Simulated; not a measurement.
A periodic cell of PbS (rock salt) whose third vector is tilted, so that it holds one planar fault; atoms relaxed along the normal.

```yaml
crystal:
  lattice:
    - [4.24888, 0.00000, 0.00000]
    - [-2.12444, 3.67963, 0.00000]
    - [1.41629, 0.00000, 20.81515]
  atoms:
    - { symbol: Pb, position: [0.68523, 0.00000, 0.94432] }
    - { symbol: S, position: [0.92718, 0.00000, 0.21845] }
    - { symbol: Pb, position: [0.29055, 0.66667, 0.12834] }
    - { symbol: S, position: [0.20613, 0.66667, 0.38162] }
    - { symbol: Pb, position: [0.56938, 0.33333, 0.29185] }
    - { symbol: S, position: [0.64782, 0.33333, 0.05653] }
    - { symbol: Pb, position: [0.84831, 0.00000, 0.45508] }
    - { symbol: S, position: [0.76399, 0.00000, 0.70802] }
    - { symbol: Pb, position: [0.12723, 0.66667, 0.61830] }
    - { symbol: S, position: [0.04292, 0.66667, 0.87125] }
    - { symbol: Pb, position: [0.40619, 0.33333, 0.78143] }
    - { symbol: S, position: [0.48506, 0.33333, 0.54481] }
```

k-points: Γ-centred 7×7×2 mesh; occupations: Fermi-Dirac, 0.050 eV; spin polarisation not allowed. Scalar-relativistic, no spin-orbit coupling.

By how much is the crystal slipped, and what fault energy does PBE give against the unslipped cell?

On the {111} plane the upper crystal moved by 4/12 of 1/2<110>, a shift of (1.42, 0.00) Å; the fault energy is 467 mJ/m² at the held height of the stack.
